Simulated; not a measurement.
Start from CdTe in the zinc blende structure (space group F-43m, No. 216; a = 6.5576 Å).

Calculations: r2SCAN (PAW, no spin-orbit coupling).

For the base:

The density comes out as 5.65 g/cm³. The hole mass comes out as 0.092, 0.55, 0.55 mₑ (at Γ).

Perturbation: full substitution Cd → Zn; the structure is relaxed again.

Tabulated Pauling electronegativity and covalent radius: Cd 1.69, 1.44 Å; Zn 1.65, 1.22 Å.

Problem. What does the calculation give for the density after the change?

Solution. The density falls by 0.04 g/cm³ (5.65 g/cm³ → 5.61 g/cm³).

Problem. Predict the new hole mass.

Solution. The hole mass (degenerate bands, along [100]) goes from 0.092, 0.55, 0.55 mₑ (at Γ) to 0.11, 0.45, 0.45 mₑ (at Γ).

Spin-orbit coupling, missing from the scalar runs, can matter with Te. The levels and masses belong to the bands next to the band gap. Masses are band curvatures over ±0.01 Å⁻¹ around the edge. No phonon test of stability was made.
